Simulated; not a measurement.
# How far PBE and r2SCAN part for InP, x(Ga) = 0.5, 4 atoms, R3m

The parent structure is InP in the zinc blende structure (space group F-43m, No. 216; a = 5.960 Å).

(Cell as relaxed with PBE.)

Levels (PAW): PBE (420 eV, no spin-orbit coupling); r2SCAN (500 eV, scalar-relativistic without spin-orbit coupling).

Each level relaxes its own structure.

```csv
base,PBE,r2SCAN
volume per atom,26.46 Å³,25.76 Å³
lattice parameter a,596.0 pm,590.7 pm
band gap,0.44 eV,1.03 eV
```

The change: Ga replaces 50.0 % of the In, ordered in a cell of 4 atoms (starting symmetry R3m) and fully relaxed.

```json
[
 {"quantity": "mixing energy", "PBE": "+36 meV/atom", "r2SCAN": "+42 meV/atom"},
 {"quantity": "volume per atom", "PBE": "23.64 Å³", "r2SCAN": "22.98 Å³"},
 {"quantity": "band gap", "PBE": "0.53 eV", "r2SCAN": "1.09 eV"},
 {"quantity": "shift of the gap caused by the change", "PBE": "+0.09 eV", "r2SCAN": "+0.06 eV"},
 {"quantity": "electron mass", "PBE": "0.083 mₑ along c, 0.057 mₑ across (at Γ)", "r2SCAN": "0.15 mₑ along c, 0.094 mₑ across (at Γ)"}
]
```

PBE's mixing energy lies 5 meV/atom below r2SCAN's; PBE's volume per atom lies 0.66 Å³ above r2SCAN's (2.9 %); PBE's band gap lies 0.552 eV below r2SCAN's; PBE's shift of the gap caused by the change lies 0.03 eV above r2SCAN's. Neither level is exact; r2SCAN is the comparison here, not a measurement.

These are small ordered cells, not random alloys; other orderings at the same x differ. Effective masses come from finite differences of ±0.01 Å⁻¹. Stability against distortions was not tested.
